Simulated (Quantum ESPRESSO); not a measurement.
# σyz against shear in bcc Ta (space group 229): C44 (Quantum ESPRESSO, PBE)

```xyz
1
Lattice="-1.6595 1.6628 1.6628 1.6595 -1.6562 1.6562 1.6595 1.6562 -1.6562" Properties=species:S:1:pos:R:3 pbc="T T T"
Ta     0.0000     0.0000     0.0000
```

Computed with PBE, GBRV 1.5 ultrasoft (PBE) pseudopotentials (plane waves; Quantum ESPRESSO). Settings: ecutwfc = 52 Ry; ecutrho = 416 Ry; occupations = smearing; smearing = fermi-dirac; degauss = 0.0036749 Ry; potentials = {Ta: ta_pbe_v1.uspp.F.UPF}; K_POINTS = automatic 36 36 36 0 0 0; conv_thr = 1e-10 Ry. The cell above is the first row's. The rows shear the cubic cell: the yz and zy parts of the deformation are each γ/2. At γ = 0 the shear stress vanishes by symmetry. Stress is positive in tension. In all rows the k mesh is held.

| γ (%) | σyz (GPa) |
|---|---|
| 0.4 | 0.308 |
| 0.8 | 0.616 |
| 1.2 | 0.924 |
| 1.6 | 1.232 |
| 2.0 | 1.536 |
| 2.4 | 1.837 |
| 2.8 | ? |

Q: Fit σyz against γ with a straight line, and predict the withheld value at γ = 2.8.

A: With u = γ - 1.4, the rows have u = -1.0000, -0.6000, -0.2000, 0.2000, 0.6000, 1.0000. Means: u 0, σyz 1.0755. About the means, the sum of products is 2.1426 and the sum of squares of u is 2.8000; the slope is their ratio. Least squares gives σyz = 1.0755 + 0.76521·u. Residuals (row less fit): -0.0023, -0.0004, 0.0015, 0.0035, 0.0014, -0.0037; standard error 0.0030 (degrees of freedom: 4). The slope of the line, 0.76521 GPa per cent, gives C44 ≈ 100 × 0.76521 = 77 GPa, for the static lattice. At the withheld row, u = 1.4000, so σyz = 1.0755 + 0.76521 × 1.4000 = 2.1468 GPa. The calculation gives 2.134 GPa, 0.0128 GPa below the prediction (0.7 % of the range of σyz in the table). The row lies outside the fitted rows, so this is an extrapolation. From the scatter of the fitted rows alone, a prediction at this place has a standard error of 0.0041 GPa, so the miss is 3.2 times that.

Carrying the step between the two nearest rows on in a straight line would have given 2.138, off by 0.004; series whose last step already gives the withheld value aren't shown. The reference cell has the volume at which an earlier scan in this program and functional put its minimum by a fit. The unstrained cell stands at a pressure of -0.24 GPa, and the constants belong to that pressure. Spin polarisation is off. Spin-orbit coupling is off. Without a gap such slopes are sensitive to mesh and smearing. Cutoffs and mesh are single choices, not tested for convergence of this quantity. Series with a scatter that would blur these digits, or in which a gap closes, are not shown. Strain series were run only where this level's volume lies within 10 % of a first guess from the measured size.

Beyond γ = 1.6 the steps between rows shrink smoothly, and the residuals are negative at both ends and positive in the middle. The miss thus comes mainly from a curvature that the straight line leaves out, not from noise in single rows.
